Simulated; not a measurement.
# Worked sum: formation energy of NbRu (P4/mmm) from the elements

This concerns the formation energy of NbRu (P4/mmm) from the elements. Reaction: Ru (hcp) + Nb (bcc) → NbRu (P4/mmm). The sign is products less reactants. The value is per atom of the solid.

NbRu (P4/mmm), 2 atoms in the cell; this is a cell whose start was taken from, or built on, an entry of a structure database, and that this text hasn't matched to a measured one; spin state with PBE: run without spin. Conventional cell: a = 3.0594 Å, b = 3.0594 Å, c = 3.4179 Å, α = 90.00°, β = 90.00°, γ = 90.00°.

Method: PAW, neutral cells at 0 K with nuclei at rest, on structures from PBE. The program runs with its default PAW set. Other levels take these structures. The lattices are those relaxed with PBE, so at other levels the solids can be strained, which adds to the spread. A dispersion term (D3(BJ), or D4 for r2SCAN) was computed beside these levels and is taken off wherever the name lacks it.

Total energies of the cells in eV, at zero smearing width. They compare only within one column; the weights balance every element.

```tsv
cell	atoms	weight	PBE	LDA
NbRu (P4/mmm)	2	+2	-10431.35568	-10201.15212
Ru (hcp)	2	−1	-11757.37694	-11516.51503
Nb (bcc)	1	−2	-4552.28421	-4442.56426
```

PBE: 2 × (-10431.35568) − (-11757.37694) − 2 × (-4552.28421) = -0.766 eV; dividing by 4 atoms gives -0.19 eV/atom.

LDA: 2 × (-10201.15212) − (-11516.51503) − 2 × (-4442.56426) = -0.661 eV; dividing by 4 atoms gives -0.17 eV/atom.

What follows from the PBE value: A formula unit of NbRu has 2 atoms, so it forms with -0.1915 × 2 = -0.383 eV, or -37.0 kJ/mol at 96.485 kJ/mol per eV.
